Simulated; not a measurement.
**Input and output of a self-consistent single point for Si₃N₄ (Fd-3m, 14 atoms in the cell) (unnamed code)**

Method: LDA (PW92), PAW files made with PBE (plane waves; the unnamed code).

Input as run:

Unnamed-code input:
```yaml
crystal:
  lattice:
    - [0.00000000, 3.94460400, 3.94460400]
    - [3.94460400, 0.00000000, 3.94460400]
    - [3.94460400, 3.94460400, 0.00000000]
  atoms:
    - { symbol: Si, position: [0.12500000, 0.12500000, 0.12500000] }
    - { symbol: Si, position: [0.62500000, 0.12500000, 0.12500000] }
    - { symbol: Si, position: [0.12500000, 0.62500000, 0.12500000] }
    - { symbol: Si, position: [0.12500000, 0.12500000, 0.62500000] }
    - { symbol: Si, position: [0.75000000, 0.75000000, 0.75000000] }
    - { symbol: Si, position: [0.50000000, 0.50000000, 0.50000000] }
    - { symbol: N, position: [0.36260000, 0.36260000, 0.36260000] }
    - { symbol: N, position: [0.91220000, 0.36260000, 0.36260000] }
    - { symbol: N, position: [0.36260000, 0.91220000, 0.36260000] }
    - { symbol: N, position: [0.36260000, 0.36260000, 0.91220000] }
    - { symbol: N, position: [0.88740000, 0.88740000, 0.88740000] }
    - { symbol: N, position: [0.33780000, 0.88740000, 0.88740000] }
    - { symbol: N, position: [0.88740000, 0.33780000, 0.88740000] }
    - { symbol: N, position: [0.88740000, 0.88740000, 0.33780000] }
basis:
  ecutwfc: 420.0 eV
kpoints:
  mp_grid: { grid: [7, 7, 7] }
hamiltonian:
  xc: lda
  pseudopotentials: { paw: { folder: ./paw }, kind: paw }
scf:
  occupations: { method: cold, width: 0.1 eV }
output:
  forces: true
  eigenvalues: true
  stress: true
```

Log, with long lists cut:

```
WARN dft: RAYON_NUM_THREADS=1 ignored (pool sized by the plan → 1); use --threads N
Pseudopotentials: kind: paw
Pseudopotential: Si, paw, valence charge 4
Pseudopotential: N, paw, valence charge 5
Crystal: 14 atoms, lattice volume = 122.755 Å³
Basis set: ecut = 420 eV, 2421 PW (Γ)
Bands: 46, of which v1, the nominal top of the filled ones, is band 32 counted from 1 (31 counted from 0)
Symmetry: 48 space group operations
Space group: Fd-3m (ITA 227), of the structure as read, at distance tolerance 5.0e-5 Å
k-points: 20 of 343
PAW frozen core: Si, regenerated for the run's functional, and the local potential with it
PAW frozen core: N, regenerated for the run's functional, and the local potential with it
Initial density: superposition of atomic densities (chi_scale 0.1, normalization cell, long waves kept (reshape's long-wave potential 0.02 eV rms))
Initial wavefunctions: pseudopotential atomic-orbital guess
Eigensolver: davidson
Functional: x = slater, c = lda
SCF iter   1: F=—  HF=-6666.948011 eV  |F-HF|=—  |Δ(HF+E_count)|=         —  Δρ=1.41e-1  dr2=2.71e1  ethr=3.10e-3  ⟨swp⟩=9.7  Hψ=5202  notcnv=0  defer=7
all-band conjugate gradients solve this SCF's bands
preconditioner: auto → Resta (q_TF=auto, 2.448 Å⁻¹)
SCF iter   2: F=—  HF=-6658.989375 eV  |F-HF|=—  |Δ(HF+E_count)|=    7.96e0  S|Δr|=    0.00e0  Δρ=4.78e-2  dr2=1.70e0  ethr=3.10e-3  ⟨swp⟩=4.2  Hψ=2280  notcnv=0  defer=172
SCF iter   3: F=—  HF=-6658.611188 eV  |F-HF|=—  |Δ(HF+E_count)|=   3.78e-1  S|Δr|=    0.00e0  Δρ=2.29e-2  dr2=3.31e-1  ethr=2.66e-3  ⟨swp⟩=2.1  Hψ=1163  notcnv=0  defer=170
SCF iter   4: F=—  HF=-6658.531728 eV  |F-HF|=—  |Δ(HF+E_count)|=   7.95e-2  S|Δr|=    0.00e0  Δρ=1.74e-3  dr2=3.90e-3  ethr=5.18e-4  ⟨swp⟩=2.0  Hψ=861  notcnv=0  defer=170
SCF iter   5: F=—  HF=-6658.531996 eV  |F-HF|=—  |Δ(HF+E_count)|=   2.68e-4  S|Δr|=    0.00e0  Δρ=5.26e-4  dr2=2.44e-4  ethr=6.09e-6  ⟨swp⟩=2.3  Hψ=1208  notcnv=0  defer=170
SCF iter   6: F=—  HF=-6658.532000 eV  |F-HF|=—  |Δ(HF+E_count)|=   4.14e-6  S|Δr|=    0.00e0  Δρ=6.01e-5  dr2=6.54e-6  ethr=3.81e-7  ⟨swp⟩=2.0  Hψ=1202  notcnv=0  defer=170
SCF iter   7: F=—  HF=-6658.531997 eV  |F-HF|=—  |Δ(HF+E_count)|=   2.97e-6  S|Δr|=    0.00e0  Δρ=1.24e-5  dr2=2.40e-7  ethr=1.02e-8  ⟨swp⟩=2.1  Hψ=1312  notcnv=0  defer=170
SCF iter   8: F=-6658.531997 eV  HF=-6658.531997 eV  |F-HF|=1.10e-9  |Δ(HF+E_count)|=   3.38e-8  S|Δr|=    0.00e0  Δρ=1.36e-6  dr2=2.37e-9  ethr=1.56e-10  ⟨swp⟩=15.9  Hψ=6276  notcnv=0
SCF 1 converged in 8 iterations: F = -6658.531997 eV  dr2 = 2.37e-9
SCF converged after 8 iterations
Stability not checked (fill_not_monotonic)
Free energy (F): -6658.531997 eV
Harris-Foulkes:  -6658.531997 eV  (|F-HF|=1.10e-9)
Internal energy: -6658.531997 eV  (E = F + TS)
E sigma→0 (E₀):  -6658.531997 eV
Fermi energy:    11.753825 eV
Step filling:    the computed levels leave a gap of 3.1772 eV = 31.8 smearing widths
--- Per-component energies (eV) ---
  E_band       = 227.289725
  E_kinetic    = 1325.302475
  E_local      = -1476.994796  (includes V_loc(G=0)·N_el)
  E_nonlocal   = 413.936263
  E_hartree    = 528.053959
  E_xc         = -820.315518
  E_vxc        = -906.932601  (∫ρ·V_xc dr)
  E_paw        = -3861.976943  (= ΣΔE_a)
  E_vpaw       = -184.138262  (= ΣTr[D̂ρ^β])
  E_aug_tail   = 0.006994  (compensation charges beyond the density's cutoff)
  E_ewald      = -2767.690769
  E_core_change = 1.146337  (= ΣΔE_core)
  E_smearing   = 0.000000  (= −TS)
  E_closure    = 0.000000  (closes the sum)
  Σ components = -6658.531997   (vs F -6658.531997, Δ=0.00e0)
--- Forces (eV/Å), atoms counted from 1 ---
  atom   1  Si    -0.00000000     0.00000000     0.00000000
  atom   2  Si    -0.00000000    -0.00000000     0.00000000
  atom   3  Si    -0.00000000     0.00000000    -0.00000000
  atom   4  Si    -0.00000000     0.00000000     0.00000000
  atom   5  Si     0.00000000    -0.00000000    -0.00000000
  atom   6  Si     0.00000000     0.00000000     0.00000000
  atom   7  N      1.35051380     1.35051380     1.35051380
  atom   8  N      1.35051380    -1.35051380    -1.35051380
  atom   9  N     -1.35051380     1.35051380    -1.35051380
  atom  10  N     -1.35051380    -1.35051380     1.35051380
  atom  11  N     -1.35051380    -1.35051380    -1.35051380
  atom  12  N     -1.35051380     1.35051380     1.35051380
  atom  13  N      1.35051380    -1.35051380     1.35051380
  atom  14  N      1.35051380     1.35051380    -1.35051380
  max |Σ_I F_I| component: 1.78e-15 eV/Å
--- Stress (GPa, compression-positive) ---
      -16.963097       0.000000       0.000000
        0.000000     -16.963097      -0.000000
       -0.000000       0.000000     -16.963097
  P = ⅓ Tr σ = -16.9631 GPa (-169.631 kbar)
  The stress holds the Pulay correction. Without it, at fixed plane waves, as pw.x and ABINIT print it: P = -17.4107 GPa
--- Band table (eV; the first three rows and the last of 20) ---
  k-point 0: bands = ["-8.3263", "-5.2390", "-4.0261", "-4.0261", "-4.0261", "-3.1642", "-3.1642", "-3.1642", "0.0480", "1.1298", "1.4928", "1.4928", "1.4928", "3.0657", "3.0657", "6.1470", "6.1470", "6.1470", "7.8112", "7.8112", "7.8112", "8.4975", [...]
  k-point 1: bands = ["-8.2261", "-5.3662", "-4.2914", "-4.0124", "-4.0124", "-3.2289", "-3.2289", "-3.1699", "0.3154", "1.2336", "1.6233", "1.6233", "1.9913", "3.2533", "3.2533", "5.7556", "6.0915", "6.0915", "7.4970", "7.4970", "7.8668", "8.0552", [...]
  k-point 2: bands = ["-7.9402", "-5.8251", "-4.5874", "-3.9668", "-3.9668", "-3.3856", "-3.3856", "-3.2862", "0.8598", "1.7995", "1.9994", "1.9994", "2.9986", "3.6349", "3.6349", "5.0253", "5.8655", "5.8655", "6.9824", "7.1233", "7.1233", "8.0121", [...]
  k-point 19: bands = ["-6.9823", "-6.6266", "-5.3305", "-4.8733", "-3.7475", "-3.3747", "-3.2532", "-3.1917", "2.0836", "2.5291", "3.3080", "3.4006", "4.0169", "4.2342", "4.8038", "4.8236", "4.8624", "5.3315", "5.4242", "5.6406", "6.3932", [...]
```

The run converged in 8 iterations.

The starting cell was generated: these elements placed on a structure prototype, without a prior relaxation; it need not be a known phase or ordering of this composition. With a pressure of about -17 GPa the cell is away from its equilibrium volume at this level. Forces in this geometry exceed 1 eV/Å. The unnamed code's pressure includes its estimate of the finite-basis (Pulay) stress.
